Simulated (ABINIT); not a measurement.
ABINIT run on InSe (C2/m, 4 atoms in the cell): self-consistent single point

Computed with PBEsol, norm-conserving pseudopotentials (PseudoDojo nc-sr-04 PBEsol standard) (plane waves; ABINIT).

Input:

```
# InSe, PseudoDojo nc-sr-04 PBEsol standard
pp_dirpath "./"
pseudos "In.upf, Se.upf"
acell 3*1.0
rprim
        11.0102908439   -3.8827257820    0.0000000000
        11.0102908439    3.8827257820    0.0000000000
        -3.2564365292   -0.0000000000    9.0165485242
natom 4
ntypat 2
znucl 49 34
typat 1 1 2 2
xred
         0.1118000000    0.1118000000    0.9531600000
         0.8882000000    0.8882000000    0.0468400000
         0.3390700000    0.3390700000    0.3310400000
         0.6609300000    0.6609300000    0.6689600000
ecut 43 Ha
ixc -116133
occopt 1
nband 32
kptopt 1
ngkpt 5 5 4
nshiftk 1
shiftk 0 0 0
nstep 100
toldfe 1.0e-09
diemac 12
prtwf 0
prtden 0
enunit 2
```

Output (repeated stretches shortened):

```
 Symmetries : space group C2/m (# 12); Bravais mC (1-face-center monocl.)

 -outvars: echo values of preprocessed input variables --------
            acell      1.0000000000E+00  1.0000000000E+00  1.0000000000E+00 Bohr
           diemac      1.20000000E+01
             ecut      4.30000000E+01 Hartree
           enunit           2
              ixc     -116133
         kptrlatt        5    0    0      0    5    0      0    0    4
          kptrlen      3.83463221E+01
            natom           4
            nband          32
            ngfft          72      72      60
             nkpt          33
            nstep         100
             nsym           4
           ntypat           2
            rprim      1.1010290844E+01 -3.8827257820E+00  0.0000000000E+00
                       1.1010290844E+01  3.8827257820E+00  0.0000000000E+00
                      -3.2564365292E+00 -0.0000000000E+00  9.0165485242E+00
          spgroup          12
           toldfe      1.00000000E-09 Hartree
            typat      1  1  2  2
             xred      1.1180000000E-01  1.1180000000E-01  9.5316000000E-01
                       8.8820000000E-01  8.8820000000E-01  4.6840000000E-02
                       3.3907000000E-01  3.3907000000E-01  3.3104000000E-01
                       6.6093000000E-01  6.6093000000E-01  6.6896000000E-01
            znucl       49.00000   34.00000

== DATASET  1 ==================================================================

 Real(R)+Recip(G) space primitive vectors, cartesian coordinates (Bohr,Bohr^-1):
 R(1)= 11.0102908 -3.8827258  0.0000000  G(1)=  0.0454121 -0.1287755  0.0164011
 R(2)= 11.0102908  3.8827258  0.0000000  G(2)=  0.0454121  0.1287755  0.0164011
 R(3)= -3.2564365  0.0000000  9.0165485  G(3)=  0.0000000  0.0000000  0.1109072
 Unit cell volume ucvol=  7.7091382E+02 bohr^3
 Angles (23,13,12)=  1.08684170E+02  1.08684170E+02  3.88499033E+01 degrees

 getcut: wavevector=  0.0000  0.0000  0.0000  ngfft=  72  72  60
         ecut(hartree)=     43.000   => boxcut(ratio)=   2.08950

12 -116133 2 -1 1940                          pspcod,pspxc,lmax,lloc,mmax
     nproj     2     2     2

12 -116133 2 -1 1198                          pspcod,pspxc,lmax,lloc,mmax
     nproj     2     2     2

   6.30558194E+03                                ecore*ucvol(ha*bohr**3)

_setup2: Arith. and geom. avg. npw (full set) are   10383.750   10383.742

--- !BeginCycle
solver: {iscf: 7, nstep: 100, nline: 4, wfoptalg: 0, }
tolerances: {toldfe: 1.00E-09, }
...

     iter   Etot(hartree)      deltaE(h)  residm     vres2
 ETOT  1  -366.00343056591    -3.660E+02 1.671E+00 1.053E+04
 ETOT  2  -373.95287879739    -7.949E+00 1.283E-01 1.292E+04
 ETOT  3  -374.73219699041    -7.793E-01 5.482E-02 2.180E+03
 ETOT  4  -374.80805572617    -7.586E-02 3.756E-02 1.119E+03
 ETOT  5  -374.86584686421    -5.779E-02 4.081E-03 2.244E+02
 ETOT  6  -374.87687372341    -1.103E-02 5.838E-03 5.601E+01
   [... 2 lines left out ...]
 ETOT  9  -374.88052083188    -5.578E-06 3.519E-04 1.658E-03
 ETOT 10  -374.88052095383    -1.220E-07 9.054E-04 1.180E-04
 ETOT 11  -374.88052096412    -1.029E-08 1.419E-04 2.684E-06
 ETOT 12  -374.88052096463    -5.021E-10 3.781E-04 1.127E-06
 ETOT 13  -374.88052096470    -7.486E-11 6.701E-05 8.312E-09

 At SCF step   13, etot is converged :
  for the second time, diff in etot=  7.486E-11 < toldfe=  1.000E-09

 Cartesian components of stress tensor (hartree/bohr^3)
  sigma(1 1)=  4.48738149E-05  sigma(3 2)=  0.00000000E+00
  sigma(2 2)=  3.05444090E-05  sigma(3 1)= -8.01073651E-07
  sigma(3 3)=  3.03858465E-05  sigma(2 1)=  0.00000000E+00

 ----iterations are completed or convergence reached----

 reduced coordinates (array xred) for    4 atoms
       0.111800000000      0.111800000000      0.953160000000
       0.888200000000      0.888200000000      0.046840000000
       0.339070000000      0.339070000000      0.331040000000
       0.660930000000      0.660930000000      0.668960000000
 cartesian forces (eV/Angstrom) at end:
    1      0.01635924649799    -0.00000000000000     0.00933460951224
    2     -0.01635924649799    -0.00000000000000    -0.00933460951224
    3     -0.01102648746330     0.00000000000000     0.08376506195534
    4      0.01102648746330    -0.00000000000000    -0.08376506195534
 frms,max,avg= 3.5338668E-02 8.3765062E-02   0.000E+00  0.000E+00  0.000E+00 e/A
 length scales=  1.000000000000  1.000000000000  1.000000000000 bohr
              =  0.529177208590  0.529177208590  0.529177208590 angstroms
 Fermi (or HOMO) energy (hartree) =   0.13248   Average Vxc (hartree)=  -0.35802
 Eigenvalues (hartree) for nkpt=  33  k points:
 kpt#   1, nband= 32, wtk=  0.01000, kpt=  0.0000  0.0000  0.0000 (reduced coord)
  -1.59915   -1.59914   -1.59913   -1.59912   -1.59771   -1.59770   -1.59769   -1.59769
  -1.59714   -1.59714   -0.40031   -0.39665   -0.38920   -0.38728   -0.38609   -0.38579
  -0.38429   -0.38347   -0.38228   -0.37702   -0.35211   -0.29068   -0.04103   -0.00835
  -0.00474    0.04936    0.05955    0.08236    0.09045    0.22958    0.24045    0.26319
 prteigrs : prtvol=0 or 1, do not print more k-points.

 Fermi (or HOMO) energy (eV) =   3.60503   Average Vxc (eV)=  -9.74221
 Eigenvalues (   eV  ) for nkpt=  33  k points:
 kpt#   1, nband= 32, wtk=  0.01000, kpt=  0.0000  0.0000  0.0000 (reduced coord)
 -43.51500  -43.51473  -43.51449  -43.51432  -43.47586  -43.47562  -43.47546  -43.47527
 -43.46047  -43.46046  -10.89296  -10.79341  -10.59073  -10.53837  -10.50612  -10.49793
 -10.45715  -10.43484  -10.40237  -10.25911   -9.58140   -7.90989   -1.11635   -0.22728
  -0.12894    1.34313    1.62035    2.24121    2.46135    6.24716    6.54290    7.16177
 prteigrs : prtvol=0 or 1, do not print more k-points.

--- !EnergyTerms
comment             : Components of total free energy in Hartree
kinetic             :  2.40325233154773E+02
hartree             :  1.11578239547298E+02
xc                  : -8.75865574115587E+01
Ewald energy        : -2.00239127623866E+02
psp_core            :  8.17936037257206E+00
local_psp           : -3.12574519535509E+02
non_local_psp       : -1.34563149468410E+02
total_energy        : -3.74880520964701E+02
total_energy_eV     : -1.02010177576072E+04
band_energy         : -4.05586813752469E+01
...

-Cartesian components of stress tensor (GPa)         [Pressure= -1.0376E+00 GPa]
- sigma(1 1)=  1.32023299E+00  sigma(3 2)=  0.00000000E+00
- sigma(2 2)=  8.98647387E-01  sigma(3 1)= -2.35683965E-02
- sigma(3 3)=  8.93982317E-01  sigma(2 1)=  0.00000000E+00

 Calculation completed.
```

The run converged in 13 iterations.

The starting cell comes from a database of computed structures (which also holds hypothetical and non-ambient phases and stackings), without a prior relaxation at this level.

Cost on one core of a shared machine: roughly 6 min.
